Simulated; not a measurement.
**Response to strain in KZnF3**

Start from KZnF$_{3}$ in the cubic perovskite structure (space group Pm-3m, No. 221).

```yaml
crystal:
  lattice:
    - [4.05228, 0.00000, 0.00000]
    - [0.00000, 4.05228, 0.00000]
    - [0.00000, 0.00000, 4.05228]
  atoms:
    - { symbol: K, position: [0.00000, 0.00000, 0.00000] }
    - { symbol: Zn, position: [0.50000, 0.50000, 0.50000] }
    - { symbol: F, position: [0.50000, 0.00000, 0.50000] }
    - { symbol: F, position: [0.00000, 0.50000, 0.50000] }
    - { symbol: F, position: [0.50000, 0.50000, 0.00000] }
```

Strains are applied to the cell and any free atomic positions relax.

Computed with PBEsol (PAW, no SOC).

Notes on the quantities. energy relative to the base: free energy F.

```tsv
isotropic strain (%)	energy relative to the base (meV/atom)
0	0.0
0.6	?
1.2	4.1
1.8	9.0
2.4	15.7
3	24.0
```

Q: Fit ΔE = Aε² + Bε³ (ε in %) to the rows shown and predict the withheld row.

A: Least squares on the printed values gives A = 2.95 and B = -0.096 meV/atom (largest residual 0.0 meV/atom); this predicts 1.0 meV/atom, and the run gives 1.1 meV/atom, in agreement.

Whether these cells are dynamically stable was not tested. Many cubic perovskites are stable only at high temperature; tilts and polar distortions were not tested.
